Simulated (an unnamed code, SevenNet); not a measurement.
**Fluorite NiSi2: enthalpy of formation by level of theory**

No measured value is used here.

```json
[
 {"level (code)": "SevenNet-l3i5 (SevenNet)", "value (eV/atom)": "-0.361"},
 {"level (code)": "LDA (unnamed code)", "value (eV/atom)": "[?]"},
 {"level (code)": "PBE (unnamed code)", "value (eV/atom)": "-0.353"},
 {"level (code)": "PBE-D3(BJ) (unnamed code)", "value (eV/atom)": "-0.432"},
 {"level (code)": "HSE06 (unnamed code)", "value (eV/atom)": "-0.357"}
]
```

Question: What belongs in the gaps?

Answer: 
- LDA (unnamed code), value (eV/atom): -0.468

HSE06: hybrids on metals are sensitive to the k mesh and can open a false gap. NiSi2 is taken at each level's own relaxed cell, and so are the references, diamond Si and fcc Ni, except that HSE06's Ni energy is from a single-point run. The unnamed code's density-functional and Hartree–Fock values are scalar-relativistic unless marked +SOC, with PAW data made under PBE.

Machine-learned potentials (SevenNet-l3i5) are trained on DFT data, which may include these solids.
